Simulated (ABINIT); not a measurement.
ABINIT run on Ca3Y (I4/mmm, 4 atoms in the cell): self-consistent single point.

Method of the run: PBEsol, PAW (JTH v2.0 PBE PAW, files made for PBE) (plane waves; ABINIT).

```
Ca3Y
1.0
   -2.72119     2.72119     5.51659
    2.72119    -2.72119     5.51659
    2.72119     2.72119    -5.51659
Ca Y
3 1
Direct
  0.75000   0.25000   0.50000
  0.25000   0.75000   0.50000
  0.50000   0.50000   0.00000
  0.00000   0.00000   0.00000
```

Reference input (self-consistent single point, DFT, PBEsol, plane waves, PAW (JTH v2.0 PBE PAW, files made for PBE)): pseudos = [Ca.GGA_PBE-JTH.xml, Y.GGA_PBE-JTH.xml]; ecut = 40 Ry; pawecutdg = 80 Ry; ixc = -116133; occopt = 6; tsmear = 0.05 eV; ngkpt = 5 5 5; nshiftk = 1; shiftk = 0 0 0; potentials = JTH v2.0 PBE PAW; nband = 28; kptopt = 1. This run's input differs from it in these lines:

```diff
@@ -28,3 +28,3 @@
 nstep 60
-tolvrs 1.0e-12
+toldfe 1.0e-04
 prtwf 0
```

Log, with long lists cut:

```
--- !BeginCycle
solver: {iscf: 17, nstep: 60, nline: 4, wfoptalg: 10, }
tolerances: {toldfe: 1.00E-04, }
...

     iter   Etot(hartree)      deltaE(h)  residm     nres2
 ETOT  1  -149.54227828700    -1.495E+02 7.044E-02 1.768E+00
 ETOT  2  -149.65045914355    -1.082E-01 1.563E-02 2.725E-01
 ETOT  3  -149.65050596026    -4.682E-05 4.131E-03 7.011E-02
 ETOT  4  -149.65048256276     2.340E-05 3.341E-03 2.638E-03
 At SCF step    4, etot is converged :
  for the second time, diff in etot=  2.340E-05 < toldfe=  1.000E-04

 Cartesian components of stress tensor (hartree/bohr^3)
  sigma(1 1)=  3.48489636E-05  sigma(3 2)=  0.00000000E+00
  sigma(2 2)=  3.48489636E-05  sigma(3 1)=  0.00000000E+00
  sigma(3 3)=  4.37970407E-05  sigma(2 1)=  0.00000000E+00

 ----iterations are completed or convergence reached----

 reduced coordinates (array xred) for    4 atoms
       0.750000000000      0.250000000000      0.500000000000
       0.250000000000      0.750000000000      0.500000000000
       0.500000000000      0.500000000000      0.000000000000
       0.000000000000      0.000000000000      0.000000000000
 cartesian forces (eV/Angstrom) at end:
    1     -0.00000000000000    -0.00000000000000    -0.00000000000000
   [... lines left out ...]
 Fermi (or HOMO) energy (hartree) =   0.14696   Average Vxc (hartree)=  -0.29867
   [... lines left out ...]
'-kT*entropy'       :  5.99767778744424E-06
total_energy        : -1.49655802371513E+02
total_energy_eV     : -4.07234148520754E+03
...

-Cartesian components of stress tensor (GPa)         [Pressure= -1.1130E+00 GPa]
- sigma(1 1)=  1.02529173E+00  sigma(3 2)=  0.00000000E+00
- sigma(2 2)=  1.02529173E+00  sigma(3 1)=  0.00000000E+00
- sigma(3 3)=  1.28855321E+00  sigma(2 1)=  0.00000000E+00

 Calculation completed.
```

The run met its loose energy threshold in 4 iterations, but its stress is not converged: the reference input, with tolvrs 1.0e-12, takes 14 iterations and gives a pressure of -1.68 GPa instead of -1.11 GPa. 

The starting cell comes from a database of computed structures (which also holds hypothetical and non-ambient phases and stackings), without a prior relaxation at this level. Its lattice was rescaled by a random factor within 2.5 % of one. The potentials were made for another functional than the one used.

These are the values that this program gave, and no reference: the one-centre exchange-correlation terms come from a truncated expansion.

Cost on one core of a shared machine: roughly 90 s.
